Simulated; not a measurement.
The starting structures come from a database of crystals and need not be the phases stable at ambient conditions.

 Where the default PAW files enter, the runs use the earlier of the program's two default sets.

Input:

```
O2Te
1.0
    4.82587     0.00000     0.00000
    0.00000     7.65414     0.00000
    0.00000     0.00000     4.82587
Te O
4 8
Direct
  0.97275   0.00000   0.02725
  0.47275   0.25000   0.47275
  0.02725   0.50000   0.97275
  0.52725   0.75000   0.52725
  0.86051   0.81527   0.25994
  0.24006   0.06527   0.36051
  0.13949   0.31527   0.74006
  0.75994   0.56527   0.63949
  0.63949   0.93473   0.75994
  0.25994   0.68473   0.86051
  0.36051   0.43473   0.24006
  0.74006   0.18473   0.13949
```

Space group of this cell: P4_32_12. The cell is taken as given.

Calculation: r2SCAN (plane waves, PAW).

The current runs along the normal of the first two printed vectors; no spin-orbit coupling. Scaled by the factor s: the length along the current (ions clamped). Meshes 6×4×6 and 6×4 across the current in all rows. κ is read at the point nearest mid-gap on an energy grid with steps of 0.17 eV: 1.785 eV above the valence top for s = 0.97 and 1.00, 1.615 eV for s = 1.03.

```json
[
 {"s": "0.97", "mean pressure (GPa)": "4.8", "slowest mid-gap decay constant κ (1/Å)": "?"},
 {"s": "1.00", "mean pressure (GPa)": "0.4", "slowest mid-gap decay constant κ (1/Å)": "0.415"},
 {"s": "1.03", "mean pressure (GPa)": "-3.3", "slowest mid-gap decay constant κ (1/Å)": "0.399"}
]
```

Problem. Take the slope of the slowest mid-gap decay constant κ against ln s from the two given rows, extrapolate to s = 0.97, and say what the run there gives.

Solution. Slope = (0.399 − 0.415) / ln 1.03 = -0.541 1/Å. The line gives 0.415 + (-0.541) × ln 0.97 = 0.431 1/Å. The run gives 0.433 1/Å, close to the line. The small difference isn't a sure sign of curvature, since the energy at which κ is read jumps by one grid step between the two given rows.
